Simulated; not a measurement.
**(SrTiO3)7/(BaTiO3)2 cubic perovskite (001) superlattice on BaTiO3 (BaTiO3 held in this type, which need not be the stable form; untilted and non-polar, as the cell's symmetry holds it, where a distortion can lie lower)**

A (001) superlattice of 7 unit cells of SrTiO3 and 2 of BaTiO3 (both in the cubic perovskite type), in-plane lattice that of BaTiO3; the cell holds Sr7O27Ti9Ba2 (BaTiO3 held in this type, which need not be the stable form; untilted and non-polar, as the cell's symmetry holds it, where a distortion can lie lower).

Level of theory: PBE (plane waves to 420 eV, PAW). No spin–orbit coupling; the runs are not spin-polarised; PBE gaps are too small against experiment. Its k-point mesh 6×6×1, Fermi–Dirac width 0.01 eV.

| Item | Result |
|---|---|
| period | 35.25 Å |
| in-plane lattice vector | 4.019 Å |
| strain of bulk SrTiO3 held on this lattice, in plane and along the normal | +2.10 %, then -1.23 % |
| PBE gap of the superlattice over the mesh and listed points off it | 1.74 eV |

```yaml
crystal:
  lattice:
    - [4.01929, 0.00000, 0.00000]
    - [0.00000, 4.01929, 0.00000]
    - [0.00000, 0.00000, 35.24738]
  atoms:
    - { symbol: Sr, position: [0.00000, 0.00000, 0.99922] }
    - { symbol: O, position: [0.50000, 0.50000, 0.99918] }
    - { symbol: Ti, position: [0.50000, 0.50000, 0.05438] }
    - { symbol: O, position: [0.50000, 0.00000, 0.05440] }
    - { symbol: O, position: [0.00000, 0.50000, 0.05440] }
    - { symbol: Sr, position: [0.00000, 0.00000, 0.10948] }
    - { symbol: O, position: [0.50000, 0.50000, 0.10950] }
    - { symbol: Ti, position: [0.50000, 0.50000, 0.16466] }
    - { symbol: O, position: [0.50000, 0.00000, 0.16466] }
    - { symbol: O, position: [0.00000, 0.50000, 0.16466] }
    - { symbol: Sr, position: [0.00000, 0.00000, 0.21980] }
    - { symbol: O, position: [0.50000, 0.50000, 0.21981] }
    - { symbol: Ti, position: [0.50000, 0.50000, 0.27496] }
    - { symbol: O, position: [0.50000, 0.00000, 0.27496] }
    - { symbol: O, position: [0.00000, 0.50000, 0.27496] }
    - { symbol: Sr, position: [0.00000, 0.00000, 0.33011] }
    - { symbol: O, position: [0.50000, 0.50000, 0.33011] }
    - { symbol: Ti, position: [0.50000, 0.50000, 0.38526] }
    - { symbol: O, position: [0.50000, 0.00000, 0.38526] }
    - { symbol: O, position: [0.00000, 0.50000, 0.38526] }
    - { symbol: Sr, position: [0.00000, 0.00000, 0.44042] }
    - { symbol: O, position: [0.50000, 0.50000, 0.44042] }
    - { symbol: Ti, position: [0.50000, 0.50000, 0.49556] }
    - { symbol: O, position: [0.50000, 0.00000, 0.49556] }
    - { symbol: O, position: [0.00000, 0.50000, 0.49556] }
    - { symbol: Sr, position: [0.00000, 0.00000, 0.55074] }
    - { symbol: O, position: [0.50000, 0.50000, 0.55072] }
    - { symbol: Ti, position: [0.50000, 0.50000, 0.60584] }
    - { symbol: O, position: [0.50000, 0.00000, 0.60583] }
    - { symbol: O, position: [0.00000, 0.50000, 0.60583] }
    - { symbol: Sr, position: [0.00000, 0.00000, 0.66100] }
    - { symbol: O, position: [0.50000, 0.50000, 0.66104] }
    - { symbol: Ti, position: [0.50000, 0.50000, 0.71598] }
    - { symbol: O, position: [0.50000, 0.00000, 0.71522] }
    - { symbol: O, position: [0.00000, 0.50000, 0.71522] }
    - { symbol: Ba, position: [0.00000, 0.00000, 0.77302] }
    - { symbol: O, position: [0.50000, 0.50000, 0.77317] }
    - { symbol: Ti, position: [0.50000, 0.50000, 0.83011] }
    - { symbol: O, position: [0.50000, 0.00000, 0.83011] }
    - { symbol: O, position: [0.00000, 0.50000, 0.83011] }
    - { symbol: Ba, position: [0.00000, 0.00000, 0.88721] }
    - { symbol: O, position: [0.50000, 0.50000, 0.88705] }
    - { symbol: Ti, position: [0.50000, 0.50000, 0.94424] }
    - { symbol: O, position: [0.50000, 0.00000, 0.94500] }
    - { symbol: O, position: [0.00000, 0.50000, 0.94500] }
```
